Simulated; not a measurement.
Input and output of a zone-centre phonon calculation for Ba2PdO3 (Immm, 6 atoms in the cell).

Method of the run: LDA (PW92), PAW files made with PBE (plane waves).

```yaml
crystal:
  lattice:
    - [-1.92713, 2.04414, 6.64229]
    - [1.92713, -2.04414, 6.64229]
    - [1.92713, 2.04414, -6.64229]
  atoms:
    - { symbol: Ba, position: [0.64529, 0.64529, 0.00000] }
    - { symbol: Ba, position: [0.35471, 0.35471, 0.00000] }
    - { symbol: Pd, position: [0.00000, 0.00000, 0.00000] }
    - { symbol: O, position: [0.84579, 0.84579, 0.00000] }
    - { symbol: O, position: [0.15421, 0.15421, 0.00000] }
    - { symbol: O, position: [0.50000, 0.00000, 0.50000] }
```

Reference input (self-consistent single point, DFT, PBEsol, plane waves, PAW files made with PBE): kpoints.mp_grid.grid = 6 6 6; hamiltonian.xc = pbesol; hamiltonian.pseudopotentials = {kind: paw} (an earlier, softer set of the program's PAW files); scf.occupations.method = gaussian; scf.occupations.width = 0.136 eV. This run's input differs from it in these lines:

Input:
```diff
@@ -15,3 +15,3 @@
 hamiltonian:
-  xc: pbesol
+  xc: lda
   pseudopotentials: { paw: { folder: ./paw }, kind: paw }
@@ -19,6 +19,4 @@
   occupations: { method: gaussian, width: 0.136 }
-output:
-  forces: true
-  eigenvalues: true
-  stress: true
+phonons:
+  method: dfpt
```

The program printed (abridged):

```
SCF iter   1: F=—  HF=-20093.407405 eV  |F-HF|=—  |Δ(HF+E_count)|=         —  Δρ=3.17e-1  dr2=2.72e2  ethr=3.10e-3  ⟨swp⟩=10.1  Hψ=8354  notcnv=0
all-band conjugate gradients solve this SCF's bands
preconditioner: auto → Kerker (q_TF=auto, 2.458 Å⁻¹)
SCF iter   2: F=—  HF=-20079.138042 eV  |F-HF|=—  |Δ(HF+E_count)|=    1.43e1  Δρ=1.16e-1  dr2=3.31e1  ethr=3.10e-3  ⟨swp⟩=5.7  Hψ=4675  notcnv=0  defer=14
   [... lines left out ...]
SCF iter  13: F=—  HF=-20074.744319 eV  |F-HF|=—  |Δ(HF+E_count)|=   1.97e-8  Δρ=3.32e-6  dr2=1.41e-8  ethr=2.25e-10  ⟨swp⟩=2.0  Hψ=2450  notcnv=0  defer=68
SCF iter  14: F=—  HF=-20074.744319 eV  |F-HF|=—  |Δ(HF+E_count)|=   1.46e-9  Δρ=1.17e-6  dr2=2.00e-9  ethr=2.52e-11  ⟨swp⟩=2.0  Hψ=2747  notcnv=0  defer=68
SCF iter  15: F=—  HF=-20074.744319 eV  |F-HF|=—  |Δ(HF+E_count)|=  2.40e-10  Δρ=4.29e-7  dr2=2.06e-10  ethr=3.56e-12  ⟨swp⟩=2.2  Hψ=2502  notcnv=0  defer=68
SCF iter  16: F=-20074.744319 eV  HF=-20074.744319 eV  |F-HF|=0.00e0  |Δ(HF+E_count)|=  2.91e-11  Δρ=6.79e-8  dr2=7.53e-12  ethr=1.00e-12  ⟨swp⟩=13.6  Hψ=10688  notcnv=0
SCF 1 converged in 16 iterations: F = -20074.744319 eV  dr2 = 7.53e-12
DFPT response loops at Γ: preconditioner auto → Kerker (q_TF=auto, 2.458 Å⁻¹) (partly filled bands, converged f_vac=0.008) …
Free energy (F): -20074.744319 eV
Internal energy: -20074.733208 eV  (E = F + TS)
E sigma→0 (E₀):  -20074.738764 eV
Entropy (-TS):   -0.011111 eV (-1.852 meV/atom)
Fermi energy:    10.481505 eV
--- Phonons (Γ-DFPT): 12 representative perturbations + reference, on 46 of 216 k-points (Σ response iterations 39) ---
  k mesh reduced under 4 symmetry operations, with k and −k counted as one. Each operation leaves every solved displacement unchanged or reverses it
  ASR residual: 7.998e-5 → 0.000e0 eV/Å²; symmetrization residual: 6.083e-6 eV/Å²
  ASR residual per site (eV/Å²): 8.00e-5 8.00e-5 3.52e-5 3.47e-5 3.47e-5 7.23e-5
  Γ frequencies (cm⁻¹): -72.50 0.00 0.00 0.00 83.78 85.28 109.94 134.93 141.37 144.17 153.28 189.12 235.34 235.94 299.29 408.15 467.67 496.37
  non-analytic LO–TO correction: not included (Born effective charges unavailable; polar crystals: no LO–TO splitting at Γ)
```

The run converged in 16 iterations. 

Summary of the result:
```
Item                                                                                                                                 Value
--------------------------------------------------------  --------------------------------------------------------------------------------
Free energy E − TS (on the zero of these files)                                                                             -20074.7443 eV
Fermi level (on the code's own zero)                                                                                              10.48 eV
Zone-centre frequencies (cm⁻¹; negative means imaginary)  -72, 0, 0, 0, 84, 85, 110, 135, 141, 144, 153, 189, 235, 236, 299, 408, 468, 496
```

The starting cell comes from a database of computed structures (which also holds hypothetical and non-ambient phases and stackings), without a prior relaxation at this level. Its lattice was rescaled by a random factor within 2.5 % of one. Spin polarisation is off.

Cost on one core of a shared machine: roughly 5 min.
